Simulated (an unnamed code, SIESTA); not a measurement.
A SIESTA input for a self-consistent single point of CdPPd5 (P4/mmm, 7 atoms in the cell) (DFT, GGA PBEsol with spin-orbit coupling, numerical atomic orbitals DZP, PseudoDojo PBEsol fully relativistic norm-conserving potentials (rewritten from UPF to PSML)):

```
# files in the folder: Cd.psml P.psml Pd.psml (PseudoDojo PBEsol fully relativistic)
SystemName  CdPPd5
SystemLabel siesta

NumberOfAtoms                7
NumberOfSpecies              3
%block ChemicalSpeciesLabel
  1 48 Cd
  2 15 P
  3 46 Pd
%endblock ChemicalSpeciesLabel
LatticeConstant              1.0 Bohr
%block LatticeVectors
     7.368830176    0.000000000    0.000000000
     0.000000000    7.368830176    0.000000000
     0.000000000    0.000000000   13.103950543
%endblock LatticeVectors
AtomicCoordinatesFormat      Ang
%block AtomicCoordinatesAndAtomicSpecies
     1.949708500    1.949708500    0.000000000  1
     0.000000000    0.000000000    3.467156000  2
     0.000000000    0.000000000    0.000000000  3
     1.949708500    0.000000000    4.849025695  3
     1.949708500    0.000000000    2.085286305  3
     0.000000000    1.949708500    4.849025695  3
     0.000000000    1.949708500    2.085286305  3
%endblock AtomicCoordinatesAndAtomicSpecies

XC.functional                GGA
XC.authors                   PBEsol
PAO.BasisSize                DZP
PAO.EnergyShift              0.005 Ry
MeshCutoff                   400 Ry
%block kgrid.MonkhorstPack
    7   0   0  0.0
    0   7   0  0.0
    0   0   4  0.0
%endblock kgrid.MonkhorstPack
OccupationFunction           FD
ElectronicTemperature        100.0 meV
Spin                         spin-orbit
%block DM.InitSpin
  1 0.00 0.00 0.00
  2 0.00 0.00 0.00
  3 0.00 0.00 0.00
  4 0.00 0.00 0.00
  5 0.00 0.00 0.00
  6 0.00 0.00 0.00
  7 0.00 0.00 0.00
%endblock DM.InitSpin

MaxSCFIterations             150
SCF.Mixer.Method             Broyden
SCF.Mixer.Weight             0.25
SCF.Mixer.History            8
SCF.DM.Tolerance             1.0E-05
Diag.ParallelOverK           true
WriteForces                  true
Charge.Mulliken              end
```

Q: Write the same calculation as an input for the unnamed code.

A: One input that does it (others would too):

Unnamed-code input:
```yaml
crystal:
  lattice:
    - [3.89941700, 0.00000000, 0.00000000]
    - [0.00000000, 3.89941700, 0.00000000]
    - [0.00000000, 0.00000000, 6.93431200]
  atoms:
    - { symbol: Cd, position: [0.50000000, 0.50000000, 0.00000000] }
    - { symbol: P, position: [0.00000000, 0.00000000, 0.50000000] }
    - { symbol: Pd, position: [0.00000000, 0.00000000, 0.00000000] }
    - { symbol: Pd, position: [0.50000000, 0.00000000, 0.69928000] }
    - { symbol: Pd, position: [0.50000000, 0.00000000, 0.30072000] }
    - { symbol: Pd, position: [0.00000000, 0.50000000, 0.69928000] }
    - { symbol: Pd, position: [0.00000000, 0.50000000, 0.30072000] }
kpoints:
  mp_grid: { grid: [7, 7, 4] }
hamiltonian:
  xc: pbesol
  pseudopotentials: { paw: { folder: ./paw }, kind: paw_fr }
magnetization:
  noncollinear: true
  spin_orbit: true
scf:
  occupations: { method: fermi_dirac, width: 0.1 }
output:
  forces: true
  eigenvalues: true
  stress: true
```

Basis settings and potentials, where a program has them, do not carry over. This input uses DFT, PBEsol with spin-orbit coupling, plane waves, PAW files made with PBE.

The starting cell comes from a database of computed structures (which also holds hypothetical and non-ambient phases and stackings), without a prior relaxation at this level. Its lattice was rescaled by a random factor within 2.5 % of one.
